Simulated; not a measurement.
The parent structure is Li₂Se in the anti-fluorite structure (space group Fm-3m, No. 225; a = 5.945 Å). Axes: x, y, z lie along the cube axes.

Computed with DFT with PBEsol, PAW potentials and a 420 eV plane-wave cutoff, no spin-orbit coupling.

It is then changed as follows: tensor shear ε_xy = +0.57 % (engineering shear γ = 0.0114), atoms relaxed at fixed cell.

**Question.** Predict the stress tensor and what it implies for the stiffness.

**Answer.** Stress of the strained cell less that of the base (GPa, compression positive):
```
   0.00   -0.32    0.00
  -0.32    0.00    0.00
   0.00    0.00    0.00
```

Then −Δσ/γ with γ = 2ε = 0.0114 gives relaxed-ion elastic constants: C66 ≈ 28 GPa.

Stability against distortions was not tested.
